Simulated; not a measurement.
Step 6 of a relaxation of a melt-quenched model of amorphous Al$_{20}$Te$_{30}$. It is a model cell: composition and starting density were chosen by hand, and all elements were melted together.

```yaml
crystal:
  lattice:
    - [11.63032, 0.00000, 0.00000]
    - [0.00000, 11.63032, 0.00000]
    - [0.00000, 0.00000, 11.63032]
  atoms:
    - { symbol: Al, position: [0.28881, 0.60356, 0.89928] }
    - { symbol: Al, position: [0.83607, 0.52095, 0.37348] }
    - { symbol: Al, position: [0.52558, 0.56198, 0.66102] }
    - { symbol: Al, position: [0.47198, 0.84315, 0.01079] }
    - { symbol: Al, position: [0.10466, 0.37002, 0.36234] }
    - { symbol: Al, position: [0.77879, 0.90829, 0.65255] }
    - { symbol: Al, position: [0.59015, 0.09380, 0.14060] }
    - { symbol: Al, position: [0.16874, 0.14901, 0.02536] }
    - { symbol: Al, position: [0.33909, 0.28768, 0.56284] }
    - { symbol: Al, position: [0.88542, 0.59632, 0.85700] }
    - { symbol: Al, position: [0.91867, 0.23702, 0.14169] }
    - { symbol: Al, position: [0.37127, 0.00983, 0.49316] }
    - { symbol: Al, position: [0.59362, 0.16713, 0.58911] }
    - { symbol: Al, position: [0.73354, 0.73398, 0.11310] }
    - { symbol: Al, position: [0.14606, 0.58294, 0.57630] }
    - { symbol: Al, position: [0.68660, 0.81510, 0.43729] }
    - { symbol: Al, position: [0.10086, 0.69917, 0.12808] }
    - { symbol: Al, position: [0.80059, 0.02324, 0.94067] }
    - { symbol: Al, position: [0.16443, 0.88312, 0.02101] }
    - { symbol: Al, position: [0.21327, 0.36929, 0.16544] }
    - { symbol: Te, position: [0.56928, 0.02702, 0.92395] }
    - { symbol: Te, position: [0.05630, 0.06409, 0.20241] }
    - { symbol: Te, position: [0.09319, 0.65717, 0.78799] }
    - { symbol: Te, position: [0.40201, 0.43781, 0.80360] }
    - { symbol: Te, position: [0.22841, 0.83727, 0.50470] }
    - { symbol: Te, position: [0.57671, 0.02962, 0.39038] }
    - { symbol: Te, position: [0.05746, 0.34852, 0.99404] }
    - { symbol: Te, position: [0.54313, 0.38112, 0.49810] }
    - { symbol: Te, position: [0.83314, 0.81592, 0.84559] }
    - { symbol: Te, position: [0.89566, 0.88157, 0.46655] }
    - { symbol: Te, position: [0.72709, 0.46133, 0.75942] }
    - { symbol: Te, position: [0.90337, 0.58392, 0.08656] }
    - { symbol: Te, position: [0.27683, 0.17401, 0.37685] }
    - { symbol: Te, position: [0.32095, 0.82185, 0.84395] }
    - { symbol: Te, position: [0.12624, 0.36056, 0.59399] }
    - { symbol: Te, position: [0.88265, 0.30021, 0.36087] }
    - { symbol: Te, position: [0.29586, 0.57966, 0.12876] }
    - { symbol: Te, position: [0.04593, 0.61572, 0.36195] }
    - { symbol: Te, position: [0.64789, 0.63480, 0.30499] }
    - { symbol: Te, position: [0.78696, 0.13125, 0.70280] }
    - { symbol: Te, position: [0.78635, 0.95036, 0.16359] }
    - { symbol: Te, position: [0.85509, 0.58169, 0.59187] }
    - { symbol: Te, position: [0.37449, 0.23394, 0.06975] }
    - { symbol: Te, position: [0.40010, 0.11256, 0.69783] }
    - { symbol: Te, position: [0.57937, 0.65192, 0.97885] }
    - { symbol: Te, position: [0.35240, 0.62918, 0.48476] }
    - { symbol: Te, position: [0.05844, 0.02205, 0.87133] }
    - { symbol: Te, position: [0.34043, 0.90671, 0.17850] }
    - { symbol: Te, position: [0.71098, 0.27635, 0.06805] }
    - { symbol: Te, position: [0.56916, 0.80073, 0.63144] }
```

Level of theory: PBE-D3(BJ), scalar-relativistic without spin-orbit coupling, PAW (unnamed code default set, large-core Te) (plane waves to 420 eV). Sampling: one k-point at (1/4, 1/4, 1/4); Fermi-Dirac width 0.05 eV; no spin polarisation.

Question: What forces act on the atoms?

Answer: 
```csv
atom,Fx,Fy,Fz
Al1,0.01,0.05,0.10
Al2,-0.03,0.06,0.07
Al3,0.01,0.00,0.05
Al4,0.02,0.00,-0.14
Al5,0.01,-0.03,-0.04
Al6,0.01,-0.06,0.11
Al7,-0.23,-0.09,-0.04
Al8,0.05,0.00,0.07
Al9,0.01,0.02,0.00
Al10,-0.14,-0.10,0.11
Al11,0.06,0.04,0.06
Al12,-0.02,-0.04,0.04
Al13,0.00,0.05,0.01
Al14,-0.07,0.11,0.01
Al15,-0.13,-0.08,0.06
Al16,0.02,0.10,-0.01
Al17,0.00,0.02,0.00
Al18,0.02,0.25,0.05
Al19,0.10,-0.14,0.09
Al20,-0.02,0.05,0.04
Te21,0.05,-0.11,0.07
Te22,-0.02,0.09,0.15
Te23,-0.01,-0.06,0.05
Te24,0.05,-0.02,-0.02
Te25,0.03,0.07,-0.09
Te26,0.05,-0.01,0.07
Te27,-0.02,-0.01,-0.01
Te28,0.03,-0.01,0.02
Te29,-0.02,-0.04,-0.01
Te30,0.03,0.01,-0.01
Te31,0.20,0.11,-0.09
Te32,-0.11,-0.09,-0.02
Te33,0.05,-0.08,-0.11
Te34,-0.04,-0.03,-0.01
Te35,0.00,-0.02,-0.03
Te36,-0.04,0.02,-0.02
Te37,-0.05,0.07,-0.03
Te38,0.04,0.01,-0.08
Te39,-0.07,0.02,-0.01
Te40,0.05,-0.01,-0.02
Te41,-0.12,-0.12,-0.01
Te42,0.06,0.11,-0.20
Te43,0.02,0.04,-0.02
Te44,-0.01,0.04,-0.05
Te45,-0.01,-0.11,-0.04
Te46,-0.04,0.01,0.11
Te47,-0.06,-0.01,0.00
Te48,0.08,0.11,-0.02
Te49,0.17,-0.19,-0.15
Te50,0.03,0.00,-0.03
```
(forces in eV/Å)
